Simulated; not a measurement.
C vacancy + C vacancy + In interstitial (diamond host)

These are PBE, PAW (plane waves to 420 eV) values and carry that method's errors. The supercell holds 64 host sites (2×2×2 repeats of a cell of 8 atoms), with a 2×2×2 shifted k-point sampling for the final energies. Sites at the start: the C site; C 1.55 Å away; midway between the emptied sites. Energies of charged states are corrected for periodic images (point charge plus alignment at distant sites). Dielectric constants: PBE linear response of the host. Host gap at this level: 4.13 eV. These values are not converged in cell size to better than tenths of an eV. The semilocal functional narrows the gap, so deep levels can fall outside it. Spin–orbit coupling is left out, which matters for these heavy elements. Each state is the lowest found from its start.

Formation energies E_f are given with the Fermi level at the valence-band maximum. Chemical conditions: host crystal and elements as references (Δμ(C) = 0.14 eV, Δμ(In) = 0.00 eV; In taken from its element, since no compound that bounds it was computed at this level; only phases computed here count, gases as isolated molecules at 0 K). Reference phases: C: graphite, In: tetragonal indium.

The name describes the start; the neighbours show where the atoms ended.

Charges with a result: +1, 0, −1, −2. Others weren't obtained, and one of them could lie lower, also by skipping a charge.

| charge | moment (μB) | point group | largest move off a lattice site (Å) | neighbours of the last In atom of the defect at the end (Å) | image correction with alignment (eV) | E_f, host crystal and elements as references (eV) | above the lowest spin state (eV) |
|---|---|---|---|---|---|---|---|
| +1 | not spin-polarised | D3d | 0.18 | C 2.10, C 2.10, C 2.10, C 2.10, C 2.10, C 2.10 | 0.69 | 9.96 | 0.00 |
| +1 | 0.0 | D3d | 0.18 | C 2.10, C 2.10, C 2.10, C 2.10, C 2.10, C 2.10 | 0.69 | 9.96 | 0.00 |
| 0† | fractional | – | 0.18 | C 2.10, C 2.10, C 2.10, C 2.10, C 2.10, C 2.10 | 0.00 | 10.73 | 0.00 |
| −1† | fractional | – | 0.18 | C 2.10, C 2.10, C 2.10, C 2.10, C 2.10, C 2.10 | 0.03 | – | 0.00 |
| −1† | not spin-polarised | – | 0.18 | C 2.10, C 2.10, C 2.10, C 2.10, C 2.10, C 2.10 | 0.03 | – | 0.01 |
| −2† | fractional | – | 0.18 | C 2.10, C 2.10, C 2.10, C 2.10, C 2.10, C 2.10 | 0.79 | – | 0.00 |

† Not settled in this cell, so no level is given: charge 0: fractional moment, a level filled in part; charge −1: fractional moment, a level filled in part; charge −2: fractional moment, a level filled in part, a large or scattered potential alignment.

Point groups are those of the whole cell at tolerances of 0.03 and 0.1 Å ("near" where only the looser one holds); none is given for unsettled states.

Starting moments that weren't kept: charge +1 began with 2 μB and ended with 0.0; charge 0 began with 1 μB and ended with 0.5; charge −1 began with 2 μB and ended with 0.5; charge −2 began with 1 μB and ended with 0.5.

Flagged in the runs: a doubtful potential alignment.

All states together cost roughly 27 core-minutes.
